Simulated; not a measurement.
CaMnO3 (Pm-3m, No. 221; start mp-1017467), treated with r²SCAN (plane waves, PAW).

Settings: plane-wave cutoff 560 eV, 16×16×16 k mesh, Fermi–Dirac smearing 0.05 eV, spin-polarised start, scalar-relativistic PAW data made under PBE.

Cell (relaxed with PBEsol):

Space group Pm-3m (No. 221); a = b = c = 3.719 Å, α = β = γ = 90.00°

```json
[
 {"atom": "Ca", "site": "1b", "symmetry": "m-3m", "x": "0.5000", "y": "0.5000", "z": "0.5000"},
 {"atom": "Mn", "site": "1a", "symmetry": "m-3m", "x": "0.0000", "y": "0.0000", "z": "0.0000"},
 {"atom": "O", "site": "3d", "symmetry": "4/mm.m", "x": "0.0000", "y": "0.0000", "z": "0.5000"}
]
```

Give the computed magnetic moment (largest site, within a sphere).


- magnetic moment (largest site, within a sphere): 2.37 μB

Note: the order run is ferromagnetic (one Mn per cell), assumed rather than searched for, in the idealised cubic cell, whereas CaMnO3 at low temperature is an orthorhombic antiferromagnet; cell and atoms aren't relaxed at this level (pressure 2.0 GPa).

Moments are spin moments.

The computed numbers hold no vibrational or temperature effects.

Cost on a shared machine: about 90 core-seconds (a rough figure).

A start named mp-… is a Materials Project structure, which can be a computed phase never made.
